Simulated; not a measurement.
Here is the system:

End structure of the (111)B surface of zinc-blende CdTe (in the relaxation the H atoms on top buckled by 0.8 Å), Te-terminated, H on every top atom (bottom of the slab: 2 H on 4 bottom sites):

```
CELL_PARAMETERS angstrom
      9.36209     0.00000     0.00000
     -4.68105     8.10781     0.00000
      0.00000     0.00000    32.00000
ATOMIC_POSITIONS crystal
  Cd 0.34701 0.15299 0.29295
  Cd 0.83072 0.16928 0.32887
  Cd 0.33072 0.66928 0.32887
  Cd 0.84701 0.65299 0.29295
  Te 0.17572 0.32428 0.33618
  Te 0.66068 0.33932 0.33687
  Te 0.16068 0.83932 0.33687
  Te 0.67572 0.82428 0.33618
  Cd 0.16667 0.33333 0.42629
  Cd 0.66667 0.33333 0.42629
  Cd 0.16667 0.83333 0.42629
  Cd 0.66667 0.83333 0.42629
  Te 0.00000 0.00000 0.45615
  Te 0.50000 0.00000 0.45615
  Te 0.00000 0.50000 0.45615
  Te 0.50000 0.50000 0.45615
  Cd 0.00433 0.99567 0.54582
  Cd 0.49795 0.00205 0.54553
  Cd 0.99795 0.50205 0.54553
  Cd 0.50433 0.49567 0.54582
  Te 0.33466 0.16534 0.57880
  Te 0.83424 0.16576 0.57523
  Te 0.33424 0.66576 0.57523
  Te 0.83466 0.66534 0.57880
  Cd 0.37758 0.12242 0.66977
  Cd 0.83855 0.16145 0.66350
  Cd 0.33855 0.66145 0.66350
  Cd 0.87758 0.62242 0.66977
  Te 0.18747 0.31253 0.68569
  Te 0.69833 0.30167 0.71743
  Te 0.19833 0.80167 0.71743
  Te 0.68747 0.81253 0.68569
  H  0.33385 0.16615 0.23995
  H  0.83385 0.66615 0.23995
  H  0.16668 0.33332 0.73707
  H  0.75843 0.24157 0.76222
  H  0.25843 0.74157 0.76222
  H  0.66668 0.83332 0.73707
```

Slab: 38 atoms, 16.0 Å thick at the start with caps and adatoms; k 3x3x1, smearing 0.025 eV, dipole-corrected; 8 atoms held, the rest relaxed; held to the start's symmetry, so lower structures may exist; no spin, no spin-orbit, no U. It is one candidate, not shown to be the stable structure of the face.

Question: Give the highest filled level below the top vacuum level at the level PBE.

Answer: 3.51 eV

Question: What is the computed gap of the slab on its k-mesh (PBE)?

Answer: 0.24 eV
